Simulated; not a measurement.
Consider the following.

End structure of monolayer InSe:

```
CELL_PARAMETERS angstrom
      4.08550     0.00000     0.00000
     -2.04275     3.53815     0.00000
      0.00000     0.00000    24.50000
ATOMIC_POSITIONS crystal
  In 0.33333 0.66667 0.55766
  In 0.33333 0.66667 0.44234
  Se 0.66667 0.33333 0.60966
  Se 0.66667 0.33333 0.39034
```

Slab: 4 atoms; k 9x9x1, smearing 0.025 eV, dipole-corrected; all atoms relaxed; start symmetry kept, larger cells not searched; no spin, no spin-orbit, no U.

### Question
Estimate the highest filled level below the top vacuum level that PBE returns for this input.

### Answer
5.94 eV

### Question
Give the gap of the slab on its k-mesh at the level PBE.

### Answer
1.40 eV
